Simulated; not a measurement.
## Several settings converged on Ge (β-tin structure with one atom displaced, 2 atoms in the cell)

```yaml
crystal:
  lattice:
    - [-2.56677, 2.56677, 1.39322]
    - [2.56677, -2.56677, 1.39322]
    - [2.56677, 2.56677, -1.39322]
  atoms:
    - { symbol: Ge, position: [0.26794, 0.76794, 0.50000] }
    - { symbol: Ge, position: [0.50000, 0.50000, 0.00000] }
```

Base method: PBE (plane waves, PAW).

Base settings: basis.ecutwfc = 420 eV; kpoints.mp_grid.grid = 9 9 9; hamiltonian.xc = pbe; hamiltonian.pseudopotentials = {kind: paw} (the program's default PAW files); scf.occupations.method = fermi_dirac; scf.occupations.width = 0.1 eV.

The count of work is k-points × plane waves × bands × iterations; it is no time. 

**The cutoff for other potential files**

Level: DFT, PBE, plane waves, harder PAW files (source: dft).

In this ladder: hamiltonian.pseudopotentials = {kind: paw, source: dft}.

The second cell is the first with its lattice scaled by 0.98.

The mesh stays at the base's, so the ladder's end is converged at best in this setting alone.

The first pressure column holds the program's estimate of the finite-basis (Pulay) stress, which hides part of the cutoff error; the other is without it.

Only quantities that move along the ladder and can be compared are tabulated.

| basis.ecutwfc | free energy less the last step's (meV/atom) | energy of the compressed cell less the first (meV/atom) | pressure (GPa) | pressure without the Pulay estimate (GPa) | largest difference of a force vector from the last step's (eV/Å) | count of work / last |
|---|---|---|---|---|---|---|
| 370 eV | 16469.60 | 15.74 | 0.34 | -571.11 | 0.073 | 0.11 |
| 450 eV | 4163.87 | 30.50 | 3.96 | -196.84 | 0.003 | 0.14 |
| 575 eV | 289.37 | 46.51 | 3.90 | -19.99 | 0.001 | 0.21 |
| 695 eV | 7.62 | 45.18 | 3.93 | 2.77 | 0.000 | 0.28 |
| 820 eV | 0.30 | 45.15 | 3.92 | 3.92 | 0.000 | 0.36 |
| 985 eV | 0.15 | 45.15 | 3.92 | 3.92 | 0.000 | 0.47 |
| 1230 eV | 0.07 | 45.15 | 3.92 | 3.92 | 0.000 | 0.65 |
| 1640 eV | 0.00 | 45.14 | 3.92 | 3.92 | 0.000 | 1.0 |

Coarsest basis.ecutwfc that holds the energy of the compressed cell less the first within 1 meV/atom of the last step, with all finer ones: 695 eV, at 0.28 of the last step's count of work; the step before is off by 1.4 meV/atom.

Coarsest basis.ecutwfc that holds the pressure within 0.05 GPa of the last step, with all finer ones: 450 eV, at 0.14 of the last step's count of work; the step before is off by 3.6 GPa.

Coarsest basis.ecutwfc that holds the free energy within 5 meV/atom of the last step, with all finer ones: 820 eV, at 0.36 of the last step's count of work; the step before is off by 7.6 meV/atom.

The energy difference between the two cells stays within 1 meV/atom of the last step's from 695 eV on, the total only from 820 eV on: much of the error is common to both cells and cancels.

At the lowest cutoff the pressure without the Pulay estimate lies 575 GPa under the last step's, the usual sign of Pulay stress in an incomplete plane-wave basis.

**The density cutoff**

The second cell is the first with its lattice scaled by 0.98.

The mesh stays at the base's, so the ladder's end is converged at best in this setting alone.

Only quantities that move along the ladder and can be compared are tabulated.

| basis.ecutrho_ratio | free energy less the last step's (meV/atom) | energy of the compressed cell less the first (meV/atom) | pressure (GPa) | largest difference of a force vector from the last step's (eV/Å) |
|---|---|---|---|---|
| 2 | -30.95 | 46.15 | 5.42 | 0.019 |
| 3 | -0.60 | 44.76 | 3.90 | 0.001 |
| 4 | -0.01 | 44.75 | 3.87 | 0.000 |
| 5 | 0.00 | 44.75 | 3.87 | 0.000 |
| 6 | 0.00 | 44.75 | 3.87 | 0.000 |
| 8 | 0.00 | 44.75 | 3.87 | 0.000 |
| 10 | 0.00 | 44.75 | 3.87 | 0.000 |
| 12 | 0.00 | 44.75 | 3.87 | 0.000 |
| 16 | 0.00 | 44.75 | 3.87 | 0.000 |

Coarsest basis.ecutrho_ratio that holds the pressure within 1 GPa of the last step, with all finer ones: 3; the step before is off by 1.5 GPa.

Coarsest basis.ecutrho_ratio that holds the free energy within 2 meV/atom of the last step, with all finer ones: 3; the step before is off by 31 meV/atom.

Coarsest basis.ecutrho_ratio that holds the forces within 0.005 eV/Å of the last step, with all finer ones: 3; the step before is off by 0.019 eV/Å.

On the base run: the starting cell comes from a database of computed structures (which also holds hypothetical and non-ambient phases and stackings), without a prior relaxation at this level. Its lattice was rescaled by up to half a per cent. One atom was moved a little off its site on purpose, which lowers the symmetry of the β-tin structure to Imma. In the base run, with a pressure of about 4 GPa the cell is away from its equilibrium volume at this level.

Keys are those of the program.
